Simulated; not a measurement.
Structure of amorphous Al28O43Zn (periodic cell):

```
Al28ZnO43
1.0
    9.49844    -0.22065     0.11508
   -0.22065     9.27627     0.05166
    0.11508     0.05166     8.95956
Al O Zn
28 43 1
Direct
  0.20996   0.78287   0.63107
  0.53382   0.76745   0.27179
  0.51685   0.53462   0.09353
  0.81014   0.53240   0.80804
  0.33134   0.67198   0.92826
  0.52977   0.08062   0.93442
  0.79579   0.36859   0.46954
  0.34474   0.04665   0.42047
  0.05064   0.00936   0.64056
  0.78432   0.00574   0.42511
  0.54235   0.20747   0.57661
  0.24368   0.09195   0.88956
  0.43125   0.42747   0.41712
  0.29722   0.27429   0.16718
  0.73806   0.28161   0.09105
  0.78102   0.97366   0.13096
  0.81049   0.21036   0.77126
  0.62609   0.61244   0.56338
  0.77875   0.86673   0.79014
  0.04762   0.84459   0.95518
  0.51826   0.39248   0.83339
  0.02501   0.39579   0.96812
  0.22199   0.34678   0.67899
  0.03653   0.20988   0.27609
  0.83734   0.55979   0.19462
  0.91891   0.72030   0.54379
  0.49835   0.88540   0.71184
  0.09077   0.50664   0.41299
  0.99148   0.33094   0.42793
  0.69020   0.89382   0.29363
  0.66532   0.63098   0.18267
  0.87774   0.03880   0.73811
  0.36074   0.73297   0.73047
  0.13100   0.44176   0.81394
  0.44310   0.71992   0.08997
  0.80087   0.58604   0.47505
  0.37288   0.19462   0.00569
  0.92611   0.90947   0.50186
  0.09653   0.86655   0.76476
  0.62942   0.54468   0.75860
  0.39828   0.90778   0.29360
  0.60234   0.40490   0.51168
  0.13560   0.00197   0.02937
  0.61859   0.39341   0.00706
  0.24751   0.43401   0.49387
  0.86452   0.86739   0.99387
  0.48904   0.63509   0.42701
  0.39887   0.43099   0.22117
  0.65523   0.10536   0.08333
  0.20466   0.94862   0.52666
  0.39843   0.50155   0.93374
  0.89107   0.08262   0.25533
  0.78686   0.37360   0.25315
  0.38274   0.98214   0.84940
  0.47789   0.01904   0.57170
  0.61708   0.20777   0.78916
  0.00502   0.59754   0.27000
  0.88019   0.25376   0.95563
  0.43501   0.22418   0.41021
  0.89111   0.52949   0.99192
  0.84758   0.38172   0.68572
  0.73349   0.17032   0.50946
  0.20915   0.14386   0.29802
  0.87330   0.70642   0.74331
  0.17119   0.72090   0.01276
  0.40296   0.31300   0.69893
  0.09370   0.65726   0.54240
  0.11448   0.32539   0.12451
  0.15111   0.16218   0.72786
  0.65537   0.80583   0.62105
  0.61924   0.92045   0.86852
  0.26343   0.87376   0.14756
```

Methods: PBE, scalar-relativistic without spin-orbit coupling; r2SCAN, scalar-relativistic without spin-orbit coupling; HSE06, scalar-relativistic without spin-orbit coupling. Neutral PBE cell, which sets geometry, pressure and energy: sampling: a 2×2×2 Γ-centred mesh; Fermi-Dirac width 0.02 eV; no spin polarisation. Exact exchange is cut at the faces of this 9 Å cell, which leaves hybrid gaps a finite-size error.

It comes from a melt-quench run on a machine-learned potential (CHGNet), relaxed afterwards by DFT. O atoms were pushed apart during the dynamics, to hinder bonds among them. The hot cell started wider than the set density and was brought back towards it in steps. It is the lowest in DFT energy of 2 quenches. It is a model cell: composition and starting density were chosen by hand, and all elements were melted together. No dispersion term was used. The simulated quench is rapid and tends to freeze in more defects than a deposited or slowly cooled glass has. Values belong to this one cell and scatter from quench to quench. Volume and shape were free in the relaxation.

Task: Give the pressure, the energy against reference phases and the spacing of the highest filled and lowest empty levels.

Result: 
```json
{
 "Pressure on a 2×2×2 Γ-centred mesh": "0.06 GPa",
 "Largest force and stress component on that mesh (the relaxation ran on the zone centre alone)": "0.03 eV/Å and 0.1 GPa",
 "Energy relative to corundum + Al2ZnO4 (Fd-3m) (lowest mix at this level among the phases computed, not always the ambient ones)": "0.183 eV/atom",
 "Level gap on a 2×2×2 Γ-centred mesh (PBE)": "3.27 eV",
 "Level gap at the zone centre (PBE)": "3.30 eV",
 "Level gap at the zone centre (r2SCAN)": "3.91 eV",
 "Level gap at the zone centre (HSE06)": "5.00 eV",
 "Distance between the nearest levels spread over more than a fifth of the atoms or a third of the atoms of their main element (six at least) (PBE, zone centre)": "3.66 eV"
}
```

Task: At PBE and the zone centre, how localised are the states just below and above the Fermi level (participation number: the atoms over which a state spreads)?

Result: The highest filled state is spread over 5.3 atoms' worth, largest on O55, with weights by element (charge in smoothed Voronoi cells) O 0.96, Al 0.04, Zn 0.00. The lowest empty state is spread over 52.1 atoms' worth, largest on Zn72, with weights by element (charge in smoothed Voronoi cells) O 0.56, Al 0.38, Zn 0.06.

At PBE the levels at the filled edge of the gap are localised (band-tail or defect states), and the nearest spread-out levels lie 3.7 eV apart at the zone centre.

Cut-offs for bonds: Al-Al 2.66 Å, Al-O 2.20 Å, Al-Zn 2.67 Å, O-O 1.58 Å, O-Zn 2.26 Å, Zn-Zn 2.68 Å. Two cations that share two anions don't count as bonded, nor two that share one unless they lie closer than Al-Al 2.59 Å, Al-Zn 2.60 Å, Zn-Zn 2.61 Å.

Added carriers, by PBE, scalar-relativistic without spin-orbit coupling on the zone centre alone. Charged cells keep the cell fixed and stand in a uniform background, with no image correction, at a width of 0.01 eV; where the count is odd the moment is locked at 1 μB, unless the neutral cell bore moments. Each starts from the undistorted neutral geometry alone. PBE's self-interaction favours spread-out carriers, so it can miss traps that a hybrid finds.

Task: What happens at PBE when the cell takes an extra electron and the atoms relax?

Result: Relaxation lowers the charged cell by 0.06 eV. The largest moves are Zn72 0.15 Å, Al9 0.04 Å, O57 0.04 Å, O65 0.04 Å. The level that holds the added charge spreads over 43.1 atoms' worth, most on Zn72 (weight 0.07): a carrier spread over the cell. No bond crosses its cut-off with a change of over 0.15 Å (metal-metal contacts aside). Made neutral again at that geometry, the cell lies +0.09 eV from the neutral start.

Task: What happens at PBE when the cell takes a hole and the atoms relax?

Result: Relaxation lowers the charged cell by 0.14 eV. The largest moves are Al19 0.27 Å, O70 0.22 Å, O64 0.20 Å, O44 0.14 Å. The level that was emptied spreads over 4.6 atoms' worth, most on O70 (weight 0.35): a localised (trapped) carrier, which neighbours of that atom can share. Bonds broken: Al19-O70. Made neutral again at that geometry, the cell lies +0.71 eV from the neutral start.
